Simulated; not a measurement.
Cell and atoms of molten Si18B8C12N26: The frame is taken from the liquid, at a set temperature of 3300 K (mean kinetic temperature of the stretch 3148 K), run with the CHGNet potential and a short-range wall. N atoms were pushed apart under 1.9 Å during the dynamics, to hinder bonds among them. The volume is set by the preparation, not predicted. It is a model cell: composition and starting density were chosen by hand, and all elements were melted together. Levels lie close to the Fermi energy in this frame, and no moments were tried. The stretch lasted under a few ps.

```
CELL_PARAMETERS angstrom
      9.39974     0.00000     0.00000
      0.00000     9.39974     0.00000
      0.00000     0.00000     9.39974
ATOMIC_POSITIONS crystal
  Si 0.93713 0.34465 0.07677
  Si 0.10430 0.05794 0.46054
  Si 0.73262 0.80001 0.39954
  Si 0.62819 0.98609 0.96292
  Si 0.25601 0.34589 0.32991
  Si 0.53694 0.59295 0.23455
  Si 0.57154 0.37552 0.42584
  Si 0.92433 0.73374 0.78067
  Si 0.62729 0.84026 0.65047
  Si 0.01553 0.24423 0.29446
  Si 0.65723 0.37450 0.83959
  Si 0.49514 0.84596 0.15132
  Si 0.87299 0.41535 0.43422
  Si 0.84116 0.00997 0.67824
  Si 0.90335 0.39791 0.69116
  Si 0.73372 0.10661 0.19506
  Si 0.20723 0.38920 0.91461
  Si 0.39335 0.20242 0.58352
  B  0.16922 0.81763 0.00323
  B  0.87119 0.83916 0.10992
  B  0.04493 0.02216 0.87660
  B  0.59131 0.19082 0.65686
  B  0.71554 0.62800 0.84118
  B  0.65535 0.33873 0.24627
  B  0.14451 0.82634 0.25329
  B  0.28904 0.62995 0.30883
  C  0.10364 0.59463 0.98984
  C  0.09905 0.71625 0.91231
  C  0.14944 0.99399 0.99570
  C  0.58690 0.44915 0.01548
  C  0.41972 0.94301 0.99562
  C  0.66203 0.19270 0.83035
  C  0.11962 0.12891 0.65651
  C  0.10086 0.87936 0.47489
  C  0.00944 0.64818 0.54037
  C  0.16380 0.12821 0.04687
  C  0.86533 0.68751 0.48432
  C  0.62935 0.59644 0.97210
  N  0.55179 0.42385 0.13972
  N  0.03343 0.59511 0.67038
  N  0.00408 0.10962 0.74401
  N  0.73165 0.67116 0.51291
  N  0.17766 0.20204 0.34201
  N  0.62728 0.18935 0.32046
  N  0.43212 0.06958 0.97086
  N  0.23743 0.17050 0.70469
  N  0.79522 0.54474 0.76810
  N  0.57592 0.29323 0.58416
  N  0.15697 0.80518 0.38382
  N  0.99463 0.49759 0.98489
  N  0.92838 0.18955 0.17382
  N  0.05820 0.83783 0.15368
  N  0.00510 0.42085 0.27858
  N  0.75099 0.78570 0.82206
  N  0.25722 0.50675 0.39170
  N  0.81178 0.91909 0.23160
  N  0.20964 0.24622 0.04876
  N  0.39053 0.31515 0.44458
  N  0.76014 0.08148 0.86530
  N  0.95463 0.89013 0.69619
  N  0.73971 0.49073 0.33387
  N  0.66345 0.01808 0.62341
  N  0.36702 0.70434 0.22496
  N  0.60338 0.70465 0.06587
```

Method: PBE, scalar-relativistic without spin-orbit coupling (plane waves to 420 eV, PAW). Sampling: the zone centre alone; Fermi-Dirac width 0.1 eV; no spin polarisation. One k-point is coarse where levels lie close to the Fermi energy, as here: forces can move by some tenths of an eV/Å on a denser mesh.

### Question
What static pressure (without the ions' kinetic part) does the frame have on this sampling and cutoff?

### Answer
91.3 kbar

### Question
Give the DFT forces beside those of the CHGNet potential, and the mean absolute difference of the components.

### Answer

```json
[
 {"atom": "Si1", "Fx": "-1.88", "Fy": "3.28", "Fz": "0.20", "Fx CHGNet": "0.24", "Fy CHGNet": "2.78", "Fz CHGNet": "0.51"},
 {"atom": "Si2", "Fx": "-1.31", "Fy": "5.65", "Fz": "1.57", "Fx CHGNet": "0.19", "Fy CHGNet": "4.69", "Fz CHGNet": "0.29"},
 {"atom": "Si3", "Fx": "-0.08", "Fy": "4.41", "Fz": "-5.33", "Fx CHGNet": "0.64", "Fy CHGNet": "4.00", "Fz CHGNet": "-3.65"},
 {"atom": "Si4", "Fx": "2.08", "Fy": "1.58", "Fz": "1.43", "Fx CHGNet": "1.28", "Fy CHGNet": "1.36", "Fz CHGNet": "0.85"},
 {"atom": "Si5", "Fx": "2.91", "Fy": "4.43", "Fz": "0.60", "Fx CHGNet": "2.30", "Fy CHGNet": "3.15", "Fz CHGNet": "-0.74"},
 {"atom": "Si6", "Fx": "0.54", "Fy": "0.47", "Fz": "0.65", "Fx CHGNet": "0.42", "Fy CHGNet": "0.70", "Fz CHGNet": "-0.72"},
 {"atom": "Si7", "Fx": "-2.33", "Fy": "0.20", "Fz": "1.15", "Fx CHGNet": "-0.58", "Fy CHGNet": "-0.14", "Fz CHGNet": "-0.41"},
 {"atom": "Si8", "Fx": "3.15", "Fy": "-0.19", "Fz": "0.41", "Fx CHGNet": "2.74", "Fy CHGNet": "-0.85", "Fz CHGNet": "0.51"},
 {"atom": "Si9", "Fx": "-1.76", "Fy": "-1.17", "Fz": "0.89", "Fx CHGNet": "0.28", "Fy CHGNet": "-0.41", "Fz CHGNet": "0.73"},
 {"atom": "Si10", "Fx": "1.53", "Fy": "1.35", "Fz": "7.45", "Fx CHGNet": "2.75", "Fy CHGNet": "3.02", "Fz CHGNet": "6.43"},
 {"atom": "Si11", "Fx": "0.29", "Fy": "1.80", "Fz": "2.42", "Fx CHGNet": "-0.05", "Fy CHGNet": "2.53", "Fz CHGNet": "1.28"},
 {"atom": "Si12", "Fx": "0.50", "Fy": "-1.90", "Fz": "0.89", "Fx CHGNet": "-0.23", "Fy CHGNet": "-1.44", "Fz CHGNet": "0.31"},
 {"atom": "Si13", "Fx": "1.73", "Fy": "1.48", "Fz": "-2.28", "Fx CHGNet": "1.11", "Fy CHGNet": "1.09", "Fz CHGNet": "-1.36"},
 {"atom": "Si14", "Fx": "-2.18", "Fy": "4.81", "Fz": "2.49", "Fx CHGNet": "-2.99", "Fy CHGNet": "3.34", "Fz CHGNet": "1.45"},
 {"atom": "Si15", "Fx": "0.15", "Fy": "2.10", "Fz": "1.39", "Fx CHGNet": "-0.44", "Fy CHGNet": "3.05", "Fz CHGNet": "0.30"},
 {"atom": "Si16", "Fx": "1.09", "Fy": "-2.06", "Fz": "-0.66", "Fx CHGNet": "1.06", "Fy CHGNet": "-1.21", "Fz CHGNet": "-0.36"},
 {"atom": "Si17", "Fx": "-0.15", "Fy": "0.59", "Fz": "0.08", "Fx CHGNet": "-0.20", "Fy CHGNet": "0.42", "Fz CHGNet": "0.74"},
 {"atom": "Si18", "Fx": "-1.91", "Fy": "-1.72", "Fz": "1.01", "Fx CHGNet": "-1.40", "Fy CHGNet": "-0.26", "Fz CHGNet": "0.50"},
 {"atom": "B19", "Fx": "-1.69", "Fy": "4.90", "Fz": "2.97", "Fx CHGNet": "-1.78", "Fy CHGNet": "4.52", "Fz CHGNet": "2.91"},
 {"atom": "B20", "Fx": "2.03", "Fy": "2.32", "Fz": "4.16", "Fx CHGNet": "2.35", "Fy CHGNet": "2.01", "Fz CHGNet": "4.04"},
 {"atom": "B21", "Fx": "-0.34", "Fy": "1.18", "Fz": "-2.28", "Fx CHGNet": "-1.00", "Fy CHGNet": "0.13", "Fz CHGNet": "-2.71"},
 {"atom": "B22", "Fx": "3.21", "Fy": "-13.37", "Fz": "9.65", "Fx CHGNet": "4.11", "Fy CHGNet": "-13.17", "Fz CHGNet": "9.93"},
 {"atom": "B23", "Fx": "-3.21", "Fy": "5.12", "Fz": "2.55", "Fx CHGNet": "-2.29", "Fy CHGNet": "4.80", "Fz CHGNet": "1.98"},
 {"atom": "B24", "Fx": "0.09", "Fy": "0.55", "Fz": "-2.17", "Fx CHGNet": "-0.03", "Fy CHGNet": "0.46", "Fz CHGNet": "0.35"},
 {"atom": "B25", "Fx": "1.20", "Fy": "-0.43", "Fz": "-3.79", "Fx CHGNet": "1.17", "Fy CHGNet": "0.44", "Fz CHGNet": "-1.60"},
 {"atom": "B26", "Fx": "-2.89", "Fy": "-4.78", "Fz": "4.50", "Fx CHGNet": "-2.43", "Fy CHGNet": "-4.80", "Fz CHGNet": "3.89"},
 {"atom": "C27", "Fx": "-1.24", "Fy": "-3.21", "Fz": "-1.55", "Fx CHGNet": "-2.19", "Fy CHGNet": "-3.26", "Fz CHGNet": "-0.68"},
 {"atom": "C28", "Fx": "-0.68", "Fy": "-1.02", "Fz": "-0.48", "Fx CHGNet": "-1.59", "Fy CHGNet": "-0.35", "Fz CHGNet": "-1.29"},
 {"atom": "C29", "Fx": "-1.67", "Fy": "0.89", "Fz": "-2.04", "Fx CHGNet": "-1.10", "Fy CHGNet": "-0.84", "Fz CHGNet": "-2.84"},
 {"atom": "C30", "Fx": "3.80", "Fy": "3.29", "Fz": "-8.40", "Fx CHGNet": "2.22", "Fy CHGNet": "2.03", "Fz CHGNet": "-6.84"},
 {"atom": "C31", "Fx": "-0.33", "Fy": "-1.26", "Fz": "-0.13", "Fx CHGNet": "-1.09", "Fy CHGNet": "-0.31", "Fz CHGNet": "0.20"},
 {"atom": "C32", "Fx": "1.35", "Fy": "-3.05", "Fz": "-1.88", "Fx CHGNet": "1.00", "Fy CHGNet": "-2.25", "Fz CHGNet": "-1.77"},
 {"atom": "C33", "Fx": "-1.16", "Fy": "-0.59", "Fz": "-1.38", "Fx CHGNet": "-1.25", "Fy CHGNet": "-0.49", "Fz CHGNet": "-1.11"},
 {"atom": "C34", "Fx": "-0.34", "Fy": "-1.52", "Fz": "2.36", "Fx CHGNet": "-0.74", "Fy CHGNet": "-1.15", "Fz CHGNet": "2.56"},
 {"atom": "C35", "Fx": "-2.51", "Fy": "-2.05", "Fz": "2.45", "Fx CHGNet": "-1.27", "Fy CHGNet": "-1.34", "Fz CHGNet": "2.47"},
 {"atom": "C36", "Fx": "0.52", "Fy": "-4.94", "Fz": "-2.05", "Fx CHGNet": "0.29", "Fy CHGNet": "-3.52", "Fz CHGNet": "0.31"},
 {"atom": "C37", "Fx": "4.63", "Fy": "1.16", "Fz": "-1.18", "Fx CHGNet": "3.32", "Fy CHGNet": "-0.66", "Fz CHGNet": "0.16"},
 {"atom": "C38", "Fx": "-2.79", "Fy": "-0.41", "Fz": "2.18", "Fx CHGNet": "-1.84", "Fy CHGNet": "0.03", "Fz CHGNet": "2.54"},
 {"atom": "N39", "Fx": "-1.12", "Fy": "-1.59", "Fz": "6.04", "Fx CHGNet": "-0.53", "Fy CHGNet": "-1.82", "Fz CHGNet": "5.57"},
 {"atom": "N40", "Fx": "-1.07", "Fy": "1.20", "Fz": "-2.60", "Fx CHGNet": "-0.88", "Fy CHGNet": "0.86", "Fz CHGNet": "-3.63"},
 {"atom": "N41", "Fx": "0.65", "Fy": "1.43", "Fz": "2.06", "Fx CHGNet": "1.13", "Fy CHGNet": "0.98", "Fz CHGNet": "2.58"},
 {"atom": "N42", "Fx": "-2.48", "Fy": "-3.90", "Fz": "5.28", "Fx CHGNet": "-2.23", "Fy CHGNet": "-1.37", "Fz CHGNet": "3.86"},
 {"atom": "N43", "Fx": "-1.60", "Fy": "-7.52", "Fz": "1.13", "Fx CHGNet": "-1.89", "Fy CHGNet": "-6.98", "Fz CHGNet": "1.72"},
 {"atom": "N44", "Fx": "1.64", "Fy": "2.64", "Fz": "-1.86", "Fx CHGNet": "1.36", "Fy CHGNet": "2.56", "Fz CHGNet": "-1.98"},
 {"atom": "N45", "Fx": "0.28", "Fy": "1.66", "Fz": "-1.61", "Fx CHGNet": "1.57", "Fy CHGNet": "-0.40", "Fz CHGNet": "-0.55"},
 {"atom": "N46", "Fx": "3.22", "Fy": "2.21", "Fz": "0.05", "Fx CHGNet": "2.97", "Fy CHGNet": "0.98", "Fz CHGNet": "-0.63"},
 {"atom": "N47", "Fx": "3.10", "Fy": "-5.86", "Fz": "-3.60", "Fx CHGNet": "3.21", "Fy CHGNet": "-6.82", "Fz CHGNet": "-3.31"},
 {"atom": "N48", "Fx": "1.26", "Fy": "11.57", "Fz": "-4.91", "Fx CHGNet": "0.27", "Fy CHGNet": "9.63", "Fz CHGNet": "-5.08"},
 {"atom": "N49", "Fx": "3.00", "Fy": "-2.89", "Fz": "5.05", "Fx CHGNet": "3.02", "Fy CHGNet": "-2.62", "Fz CHGNet": "4.29"},
 {"atom": "N50", "Fx": "1.62", "Fy": "-0.54", "Fz": "0.74", "Fx CHGNet": "2.13", "Fy CHGNet": "-0.44", "Fz CHGNet": "0.97"},
 {"atom": "N51", "Fx": "-6.96", "Fy": "-5.76", "Fz": "-7.25", "Fx CHGNet": "-6.76", "Fy CHGNet": "-5.10", "Fz CHGNet": "-7.00"},
 {"atom": "N52", "Fx": "-3.80", "Fy": "-0.64", "Fz": "-6.47", "Fx CHGNet": "-4.57", "Fy CHGNet": "-0.71", "Fz CHGNet": "-7.40"},
 {"atom": "N53", "Fx": "-0.32", "Fy": "0.49", "Fz": "-0.16", "Fx CHGNet": "-0.78", "Fy CHGNet": "0.15", "Fz CHGNet": "0.38"},
 {"atom": "N54", "Fx": "-2.14", "Fy": "-0.99", "Fz": "-0.50", "Fx CHGNet": "-1.91", "Fy CHGNet": "-0.52", "Fz CHGNet": "-0.57"},
 {"atom": "N55", "Fx": "-0.51", "Fy": "6.08", "Fz": "-2.60", "Fx CHGNet": "-0.29", "Fy CHGNet": "6.58", "Fz CHGNet": "-1.84"},
 {"atom": "N56", "Fx": "0.05", "Fy": "-0.99", "Fz": "-1.33", "Fx CHGNet": "-0.35", "Fy CHGNet": "-1.40", "Fz CHGNet": "-1.43"},
 {"atom": "N57", "Fx": "0.42", "Fy": "4.38", "Fz": "0.35", "Fx CHGNet": "0.95", "Fy CHGNet": "4.46", "Fz CHGNet": "-0.71"},
 {"atom": "N58", "Fx": "1.42", "Fy": "-0.69", "Fz": "-0.73", "Fx CHGNet": "0.65", "Fy CHGNet": "-0.86", "Fz CHGNet": "-0.70"},
 {"atom": "N59", "Fx": "-1.75", "Fy": "0.52", "Fz": "-1.20", "Fx CHGNet": "-1.59", "Fy CHGNet": "1.56", "Fz CHGNet": "-0.07"},
 {"atom": "N60", "Fx": "3.35", "Fy": "-5.27", "Fz": "0.11", "Fx CHGNet": "2.48", "Fy CHGNet": "-4.03", "Fz CHGNet": "-0.05"},
 {"atom": "N61", "Fx": "-2.43", "Fy": "-4.56", "Fz": "-0.96", "Fx CHGNet": "-3.13", "Fy CHGNet": "-3.96", "Fz CHGNet": "-0.77"},
 {"atom": "N62", "Fx": "1.57", "Fy": "0.72", "Fz": "-1.75", "Fx CHGNet": "-0.12", "Fy CHGNet": "0.90", "Fz CHGNet": "-1.40"},
 {"atom": "N63", "Fx": "3.27", "Fy": "2.17", "Fz": "-3.13", "Fx CHGNet": "2.91", "Fy CHGNet": "1.76", "Fz CHGNet": "-2.44"},
 {"atom": "N64", "Fx": "-1.04", "Fy": "-1.75", "Fz": "2.00", "Fx CHGNet": "-0.58", "Fy CHGNet": "-1.44", "Fz CHGNet": "1.05"}
]
```
(forces in eV/Å)
Mean absolute difference 0.684 eV/Å against an r.m.s. DFT component of 3.09 eV/Å.
